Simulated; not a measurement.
Bond-angle distributions (per cent of the angles at each element, bins of 10°) of a relaxed model of amorphous As28Se42 at 4.86 g/cm³. The numbers are results of PBE-D3(BJ), scalar-relativistic without spin-orbit coupling, PAW (unnamed code default set, large-core Se) (plane waves to 420 eV), not measurements.

It comes from a first-principles melt-quench run, relaxed afterwards. It is a model cell: composition and starting density were chosen by hand, and all elements were melted together. The geometry includes D3(BJ) dispersion. Its density started from a set value of 4.58 and ended at 4.86 g/cm³. The simulated quench (nominally 30 K/ps over its main leg) is rapid and tends to freeze in more defects than a deposited or slowly cooled glass has. Values belong to this one cell and scatter from quench to quench. The volume was free in the relaxation, at fixed shape. Stress components on the final sampling reach 0.5 GPa.

Bonds are counted up to As-As 2.76 Å, As-Se 2.70 Å, Se-Se 2.62 Å.

```
angle (°)  at As  at Se
---------  -----  -----
50-60          2      0
60-70          0      3
70-80          4      0
80-90         23     13
90-100        34     36
100-110       33     46
110-120        5      3
120-130        0      0
130-140        0      0
140-150        0      0
150-160        0      0
160-170        0      0
170-180        0      0
```

They go with these counts of neighbours within the cut-offs, cation contacts included: As mean 3.0, most often 3; Se mean 1.9, most often 2.
